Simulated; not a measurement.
**AlRu, response to strain**

Consider AlRu in the CsCl type structure (space group Pm-3m, No. 221; a = 2.955 Å; relaxed with 0.1 eV smearing). Axes: x, y, z lie along the cube axes.

Strains are applied to the cell and any free atomic positions relax.

Calculations: LDA, PAW, 420 eV (without spin-orbit coupling).

Candidates:
(a) uniaxial strain ε_zz = −1.00 %
(b) uniaxial strain ε_zz = +2.00 %
(c) uniaxial strain ε_zz = +1.50 %

Notes on the quantities. energy relative to the base: free energy F.

Q: Order them by energy relative to the base, highest first.

A: (b) uniaxial strain ε_zz = +2.00 % (+5.5 meV/atom), (c) uniaxial strain ε_zz = +1.50 % (+3.1 meV/atom), (a) uniaxial strain ε_zz = −1.00 % (+1.5 meV/atom)

Whether these cells are dynamically stable was not tested. All final runs are without spin polarisation.
